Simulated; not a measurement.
Start from GaN in the wurtzite structure (space group P6_3mc, No. 186; a = 3.2186 Å, c = 5.2435 Å). Axes: x lies along a and z along c of the hexagonal cell.

(Cell as relaxed with PBE.)

Levels (PAW, earlier PAW set): PBE (420 eV, no spin-orbit coupling); r2SCAN (500 eV, no spin-orbit coupling).

Each level relaxes its own structure.

```
base                      PBE    r2SCAN
-------------------  --------  --------
volume per atom      11.76 Å³  11.37 Å³
lattice parameter a  321.9 pm  318.3 pm
band gap              1.71 eV   2.35 eV
```

Now apply this change: biaxial strain +1.53 %, plane normal [001], relaxed out of plane (Cartesian); in-plane vectors clamped, the third vector and the atoms free.

```tsv
quantity	PBE	r2SCAN
out-of-plane strain	-0.68 %	(withheld)
electron mass (principal values)	0.14, 0.15, 0.15 mₑ (at Γ)	(withheld)
band gap	1.54 eV	(withheld)
```

Problem. Given the PBE results, estimate those of r2SCAN.

Solution. 
- out-of-plane strain, r2SCAN: -0.72 %
- electron mass (principal values), r2SCAN: 0.17, 0.18, 0.18 mₑ (at Γ)
- band gap, r2SCAN: 2.17 eV

PBE's out-of-plane strain lies 0.04 % above r2SCAN's; PBE's band gap lies 0.63 eV below r2SCAN's. Neither level is exact; r2SCAN is the comparison here, not a measurement.

Masses are band curvatures over ±0.01 Å⁻¹ around the edge. Semilocal Kohn–Sham gaps tend to fall short of experiment. No phonon test of stability was made.
